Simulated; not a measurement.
Consider the surface energy of the Ru(0001) slab, the mean of its two faces. Reaction: 6 Ru (hcp) → cell A.

A: a slab of Ru (hcp, P6₃/mmc) cut along (0001), 6 atoms, hexagonal cell of 2.72 Å (6.4 Å²), symmetry P-3m1, 10.6 Å thick under 16 Å of vacuum, in-plane vectors held at the crystal's; planes from bottom to top: Ru × 6; all atoms within 0.5 Å of the crystal's sites, so no reconstruction; spin state with PBE: run without spin.

Setting: static, neutral cells (PAW) whose structures rest at the PBE level. The program runs with its default PAW set. Other levels take these structures. The lattices are those relaxed with PBE, so at other levels the solids can be strained, which can shift their values. A dispersion term was computed with PBE (D3(BJ)) and r2SCAN (D4) only, and is taken off here.

Measured surface energy, not of this face alone: 3.04 J/m² (estimated from liquid surface tension; average face; as tabulated in arXiv:1906.07467). It is no value for one ideal face, so it sets the scale and ranks no level.

Task: What do the levels (PBE, LDA, PBEsol, RPBE, r2SCAN) give beside the measured value?

Result: 
| Level | computed (J/m²) | computed less measured |
|---|---|---|
| PBE | 2.62 | -0.42 |
| LDA | 3.18 | 0.14 |
| PBEsol | 3.01 | -0.03 |
| RPBE | 2.39 | -0.65 |
| r2SCAN | 2.83 | -0.21 |

The levels span 0.79 J/m², from RPBE (2.39) to LDA (3.18).
